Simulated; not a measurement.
## Computed paths: N-vacancy pair in silicon, charge state -1

Defect migration in silicon: N-vacancy pair (N on one host Si site, one Si site vacant), charge state -1. Level of theory: PBE, PAW (plane waves to 420 eV).

Settings: 216 host sites, the relaxed PBE lattice, one k-point at (0.250, 0.250, 0.250), smearing 0.01 eV, spin-restricted, no image-charge correction. Static, classical nuclei. The charge state is imposed; whether it is stable for some Fermi level was not computed. Forms of the defect that were not tried may lie lower.

Barriers: single points on a 2×2×2 k-point mesh shifted by half a step at the bands' geometries (they differ from the bands' own by up to 0.09 eV, and are uncertain by about as much).

| Route | Start site over the lowest site run (eV) | Hop (Å) | Forward barrier (eV) | Backward barrier (eV) | Neighbours at the start | Neighbours at the saddle | Saddle order | Forward, on the band's own sampling (eV) |
|---|---|---|---|---|---|---|---|---|
| a nearby Si atom hops onto the vacant site (N-vacancy distance between ideal sites 2.37 → 3.87 Å) (strongly reconstructed ends) | 0.00 | 2.50 | 1.79 | 0.10 | Si at 2.35, Si at 2.37, Si at 2.45, Si at 2.89 Å | N at 1.95; 2 Si at 2.49 Å | inconclusive | 1.78 |

Paths come from climbing-image nudged elastic band runs.   A further band (a nearby Si atom hops onto the vacant site (N-vacancy distance between ideal sites 3.87 → 5.96 Å), 1.99 Å) gave 0.18 eV forward on its own sampling, 1.78 eV above the lowest site run, but the program flagged its barrier and an end point of the path as doubtful, so it is not taken as a result.

The whole set of runs took about 60 core-hours (a rough figure).
